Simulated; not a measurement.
Cell and atoms of amorphous In₉Ga₉Zn₉O₃₆Cu: The frame is taken from the quench, at a set temperature of 300 K (mean kinetic temperature of the stretch 316 K), run with the CHGNet potential and a short-range wall. O atoms were pushed apart under 1.9 Å during the dynamics, to hinder bonds among them. The volume is set by the preparation, not predicted. It is a model cell: composition and starting density were chosen by hand, and all elements were melted together. The stretch lasted under a few ps.

```xyz
64
Lattice="9.3071 0.0000 0.0000 0.0000 9.3071 0.0000 0.0000 0.0000 9.3071" Properties=species:S:1:pos:R:3 pbc="T T T"
In     1.8165     4.2405     1.5066
In     5.9357     2.9714     8.4811
In     4.7942     9.0317     9.1718
In     2.9681     4.1311     6.8877
In     3.2979     8.0036     2.7429
In     7.5107     4.6101     2.0766
In     8.5865     1.7968     3.3793
In     9.2882     5.4595     7.8820
In     1.2386     8.5290     5.3498
Ga     8.8316     2.4518     0.2611
Ga     1.2375     5.0557     4.5398
Ga     7.7627     8.4235     0.9153
Ga     0.3377     7.1217     2.4381
Ga     2.8303     6.8168     8.5096
Ga     0.6333     8.7462     8.5252
Ga     6.2227     8.2499     3.2700
Ga     3.9884     1.0798     5.8726
Ga     6.0502     6.2336     8.2078
Zn     2.6631     1.8291     8.8228
Zn     7.2070     0.3413     6.3482
Zn     6.5623     3.4159     5.6388
Zn     0.1620     2.2583     6.4346
Zn     7.5791     6.4516     5.1698
Zn     4.8241     5.5627     1.5330
Zn     4.6053     4.2845     4.0928
Zn     4.5623     6.9973     5.4538
Zn     4.9363     2.1028     2.2982
O      8.5539     0.5531     9.2408
O      8.0232     2.8773     7.8809
O      7.6697     6.9066     2.3360
O      6.6145     4.7773     4.1962
O      0.1489     6.6848     4.6396
O      1.2832     2.2909     0.8171
O      3.1492     5.2849     5.0720
O      7.3335     5.7667     7.0208
O      5.1379     3.8601     6.8214
O      4.9841     9.2859     2.1907
O      4.4953     1.8735     0.2655
O      1.1067     1.3938     4.7518
O      3.9992     3.9043     2.3691
O      9.1120     4.6104     0.5706
O      0.8447     4.3496     6.3297
O      6.4372     8.0764     5.1735
O      3.3997     8.6817     4.9720
O      4.9956     6.7826     3.2389
O      2.4677     9.0141     8.7508
O      5.3498     0.7970     7.2083
O      2.7609     1.9723     6.8862
O      6.0628     4.9318     0.3009
O      2.3455     4.9730     8.7645
O      7.6571     1.9081     5.2146
O      1.3406     7.0954     7.3127
O      7.6217     0.0698     2.6818
O      9.2879     0.2026     6.8050
O      0.0248     7.4261     0.4544
O      7.4316     2.5885     1.6043
O      0.1554     3.8311     3.2928
O      1.2643     8.7515     2.9958
O      4.5581     2.0880     4.3458
O      6.4059     7.8334     9.0791
O      3.8581     7.1376     0.8131
O      4.3286     6.5636     7.3607
O      1.9214     6.0011     2.6630
Cu     2.6873     1.9368     3.8861
```

Level of theory: PBE, scalar-relativistic without spin-orbit coupling (plane waves to 420 eV, PAW). Sampling: the zone centre alone; Fermi-Dirac width 0.02 eV; collinear spin, started from a total moment of 1 μB (at the end a net moment of 0.9 μB). One k-point is coarse where levels lie close to the Fermi energy, as here: forces can move by some tenths of an eV/Å on a denser mesh.

### Question
What static pressure (without the ions' kinetic part) does the frame have on this sampling and cutoff?

### Answer
-0.17 GPa

### Question
What forces act on the atoms?

### Answer

| atom | Fx | Fy | Fz |
|---|---|---|---|
| In1 | -0.43 | -0.13 | -0.03 |
| In2 | 0.49 | -0.74 | 0.41 |
| In3 | -1.57 | 1.24 | 0.23 |
| In4 | 0.71 | 0.29 | -0.24 |
| In5 | -1.06 | 0.27 | -0.13 |
| In6 | 1.05 | 1.63 | 0.92 |
| In7 | 1.15 | -0.30 | 0.06 |
| In8 | -0.24 | 0.10 | 1.16 |
| In9 | -0.36 | 0.15 | -0.53 |
| Ga10 | -0.87 | -0.05 | -0.58 |
| Ga11 | -0.58 | 0.40 | -0.73 |
| Ga12 | 0.54 | 0.61 | 0.90 |
| Ga13 | 0.14 | 0.69 | 0.57 |
| Ga14 | -0.12 | 0.62 | 0.07 |
| Ga15 | 0.11 | 0.28 | -0.96 |
| Ga16 | 0.92 | -0.07 | 0.20 |
| Ga17 | 1.35 | -1.24 | 0.15 |
| Ga18 | -0.79 | -0.26 | -0.36 |
| Zn19 | -0.38 | -0.97 | 0.43 |
| Zn20 | -0.30 | -0.29 | -0.04 |
| Zn21 | 0.64 | 0.02 | -0.52 |
| Zn22 | -0.18 | -0.17 | -0.68 |
| Zn23 | -0.21 | -0.49 | -0.31 |
| Zn24 | -1.33 | 0.73 | 1.18 |
| Zn25 | 0.18 | 0.85 | 1.10 |
| Zn26 | -0.26 | 0.38 | -0.36 |
| Zn27 | -0.07 | -1.08 | -0.58 |
| O28 | -0.17 | 0.00 | 0.62 |
| O29 | 0.11 | 0.26 | 0.29 |
| O30 | 0.26 | -0.90 | 0.16 |
| O31 | -0.08 | -0.35 | -0.25 |
| O32 | 0.32 | -0.10 | -0.29 |
| O33 | 1.04 | 0.10 | -0.08 |
| O34 | -0.33 | -0.57 | 0.12 |
| O35 | 1.15 | 0.06 | -0.09 |
| O36 | -0.56 | 0.19 | 0.06 |
| O37 | -0.47 | 0.74 | -0.19 |
| O38 | 0.39 | 0.18 | 0.42 |
| O39 | -0.53 | 0.70 | -0.92 |
| O40 | -0.54 | -0.13 | -1.66 |
| O41 | -0.11 | -0.28 | -0.38 |
| O42 | 0.12 | -1.36 | -0.60 |
| O43 | -0.08 | 0.04 | 0.11 |
| O44 | 0.01 | 0.09 | 0.93 |
| O45 | -0.60 | -0.29 | 0.58 |
| O46 | 0.98 | 0.23 | 0.18 |
| O47 | 0.62 | -0.44 | -0.34 |
| O48 | -0.89 | 1.17 | 0.56 |
| O49 | 0.56 | -0.57 | -0.91 |
| O50 | 0.24 | -0.32 | 0.11 |
| O51 | -0.39 | 0.36 | 0.75 |
| O52 | -0.38 | 0.38 | 0.27 |
| O53 | 0.21 | -0.35 | -0.55 |
| O54 | -0.22 | -0.71 | 0.04 |
| O55 | 0.51 | -0.34 | 0.01 |
| O56 | -0.52 | -0.11 | 0.19 |
| O57 | 0.80 | 0.70 | 0.20 |
| O58 | 0.41 | -1.51 | -0.21 |
| O59 | 0.03 | 0.50 | -0.22 |
| O60 | 0.87 | 0.01 | -0.18 |
| O61 | -0.64 | -0.07 | -1.11 |
| O62 | 1.05 | 0.25 | 0.43 |
| O63 | -0.95 | 0.10 | 0.13 |
| Cu64 | -0.77 | -0.11 | 0.50 |
(forces in eV/Å)
